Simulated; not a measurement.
Consider the following.

```yaml
crystal:
  lattice:
    - [0.00000, 2.99750, 2.99750]
    - [2.99750, 0.00000, 2.99750]
    - [2.99750, 2.99750, 0.00000]
  atoms:
    - { symbol: Mg, position: [0.00000, 0.00000, 0.00000] }
    - { symbol: Se, position: [0.25000, 0.25000, 0.25000] }
```

The numbers are results of PBE, rigid bands (plane waves, PAW, scalar-relativistic), not measurements. Condition of this run: functional PBE, cell relaxed with it. Geometry: cell and atoms relaxed with PBE.

Task: Predict the electron conductivity mass (n e² τ/σ) at 300 K, by direction if it differs.

Result: 0.20 mₑ.

Task: And the band gap?

Result: 2.55 eV at this level; semilocal functionals usually fall short of the measured gap.

Rigid bands, one relaxation time for all states, no polarons. Spin-orbit coupling is left out; where it splits the top of the valence band it changes the hole mass and lowers the gap by about a third of the splitting.

MgSe (F-43m) is not the form stable at room temperature and pressure; it is a metastable, high-pressure, high- or low-temperature or hypothetical form.
